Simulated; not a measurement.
H interstitial in zinc-blende BP: one set of geometries, relaxed with PBE, evaluated (PAW, plane waves to 420 eV, 500 eV under r2SCAN) with PBE, r2SCAN.

Details: 64-site cell; 2×2×2 shifted k-points; start: void with 4B nearest; charged states image-corrected; energies good to tenths of an eV.

```json
[
 {"quantity": "host gap (eV)", "PBE": "1.25", "r2SCAN": "1.42"},
 {"quantity": "ε(+1/0) above the VBM (eV)", "PBE": "0.57", "r2SCAN": "0.63"},
 {"quantity": "neutral formation energy against H2 molecule in a box (eV)", "PBE": "2.55", "r2SCAN": "2.60"},
 {"quantity": "largest moment on one atom at charge 0 (μB)", "PBE": "0.07", "r2SCAN": "0.08"}
]
```

PBE narrows the gap by 0.17 eV against r2SCAN, the highest level run, and puts the one level compared, ε(+1/0), slightly closer to the valence-band maximum, a shift too small to be resolved at this accuracy.

The program is a first-principles code.
